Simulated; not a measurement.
The starting structures come from a database of crystals and need not be the phases stable at ambient conditions.

```yaml
crystal:
  lattice:
    - [3.30779, 0.00000, 0.00000]
    - [-1.65390, 2.86463, 0.00000]
    - [0.00000, 0.00000, 4.98288]
  atoms:
    - { symbol: Mg, position: [0.33333, 0.66667, 0.00216] }
    - { symbol: Mg, position: [0.66667, 0.33333, 0.50216] }
    - { symbol: O, position: [0.33333, 0.66667, 0.40244] }
    - { symbol: O, position: [0.66667, 0.33333, 0.90244] }
```

Space group of this cell: P6_3mc, wurtzite. The cell is taken as given; by r2SCAN its mean pressure is -0.6 GPa.

Level of theory: r2SCAN (plane waves, PAW).

The current runs along the normal of the first two printed vectors; no spin-orbit coupling. Scaled by the factor s: the length along the current (ions clamped). Meshes 12×12×6 and 12×12 across the current in all rows.

```
s     mean pressure (GPa)  slowest mid-gap decay constant κ (1/Å)
----  -------------------  --------------------------------------
0.97                  3.2                                       ?
1.00                 -0.6                                   0.316
1.03                 -3.5                                   0.306
```

Question: Take the slope of the slowest mid-gap decay constant κ against ln s from the two given rows, extrapolate to s = 0.97, and say what the run there gives.

Answer: Slope = (0.306 − 0.316) / ln 1.03 = -0.338 1/Å. The line gives 0.316 + (-0.338) × ln 0.97 = 0.326 1/Å. The run gives 0.327 1/Å, which agrees with the line to about the last printed digit.
